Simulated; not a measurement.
ScCuO2, pressure series

Take ScCuO₂ (space group P6_3/mmc, No. 194) as the base.

```xyz
8
Lattice="3.2028 0.0000 0.0000 -1.6014 2.7737 0.0000 0.0000 0.0000 11.2844" Properties=species:S:1:pos:R:3 pbc="T T T"
Sc     0.0000     0.0000     0.0000
Sc     0.0000     0.0000     5.6422
Cu     1.6014     0.9246     8.4633
Cu     0.0000     1.8492     2.8211
O      0.0000     1.8492     4.6326
O      1.6014     0.9246     6.6519
O      1.6014     0.9246    10.2748
O      0.0000     1.8492     1.0097
```

Cell and atoms are relaxed at each pressure.

Computed with an electronic-structure code, PBEsol, PAW, cutoff 420 eV, without spin-orbit coupling.

```tsv
pressure (GPa)	volume per atom (Å³/atom)
-2	12.715
-1	?
0	12.531
0.3	12.504
0.7	12.470
1.5	12.401
3	12.278
7.5	11.940
10	11.769
```

**Question.** Fit the third-order Birch–Murnaghan form P(V) = (3B₀/2)[(V₀/V)^(7/3) − (V₀/V)^(5/3)]·[1 + (3/4)(B₀′ − 4)((V₀/V)^(2/3) − 1)] (squares taken in P) to the rows shown and predict the withheld row.

**Answer.** Least squares on the printed values gives V₀ = 12.531 Å³/atom, B₀ = 141 GPa, B₀′ = 3.8; this predicts 12.621 Å³/atom, and the run gives 12.621 Å³/atom, in agreement.

Load acts through the strain it causes; cell and atoms are relaxed under it. Stability against distortions was not tested. No other phases were tried under pressure. No Hubbard U is applied. The final runs are not spin-polarised.
